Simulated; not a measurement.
BeS 12R (hcch) (a stacking that need not occur in nature), space group R3m.

```
CELL_PARAMETERS angstrom
      3.44355     0.00000     0.00000
     -1.72177     2.98220     0.00000
      0.00000     0.00000    33.88972
ATOMIC_POSITIONS crystal
  Be 0.00000 0.00000 0.00013
  S  0.00000 0.00000 0.06268
  Be 0.66667 0.33333 0.08354
  S  0.66667 0.33333 0.14582
  Be 0.33333 0.66667 0.16661
  S  0.33333 0.66667 0.22891
  Be 0.00000 0.00000 0.24986
  S  0.00000 0.00000 0.31245
  Be 0.33333 0.66667 0.33346
  S  0.33333 0.66667 0.39602
  Be 0.00000 0.00000 0.41688
  S  0.00000 0.00000 0.47915
  Be 0.66667 0.33333 0.49995
  S  0.66667 0.33333 0.56225
  Be 0.33333 0.66667 0.58319
  S  0.33333 0.66667 0.64578
  Be 0.66667 0.33333 0.66679
  S  0.66667 0.33333 0.72935
  Be 0.33333 0.66667 0.75021
  S  0.33333 0.66667 0.81248
  Be 0.00000 0.00000 0.83328
  S  0.00000 0.00000 0.89558
  Be 0.66667 0.33333 0.91653
  S  0.66667 0.33333 0.97912
```

Computed with PBE (plane waves to 420 eV, PAW). No spin–orbit coupling; PBE gaps are too small against experiment. Its k-point mesh 9×9×1, Fermi–Dirac width 0.01 eV.

Problem. List the levels next to the gap at Γ of this cell's own (folded) zone, from the top of the valence band (the table ends after a fixed count of bands, which can cut a degenerate set).

Solution. 
| band | E − E_v (eV) |
|---|---|
| v4 | -0.090 |
| v3 | -0.076 |
| v2 | 0.000 |
| v1 | 0.000 |
| c1 | 5.185 |
| c2 | 5.189 |
| c3 | 5.189 |
| c4 | 5.408 |
